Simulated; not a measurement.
N on the 1x1 (001) surface of tetragonal MoSi2 (cut with top plane Si), one in a 2x2 cell, energies for each (41.4 Å²). Energies are against ½ N2(g), without zero-point or thermal terms; each row is named by its start.

Host crystal: tetragonal MoSi2, a metal or without a clear band gap (PBE).

Level of theory: PBE (plane waves to 420 eV, PAW).

Q: Which site binds most strongly?
A) bridge Si-Si (span 3.2 Å)
B) over Mo at depth 1.2 Å
C) top Si

A: A, bridge Si-Si (span 3.2 Å). Adsorption energies: bridge Si-Si (span 3.2 Å) -0.60 eV; over Mo at depth 1.2 Å 0.29 eV; top Si 2.31 eV.
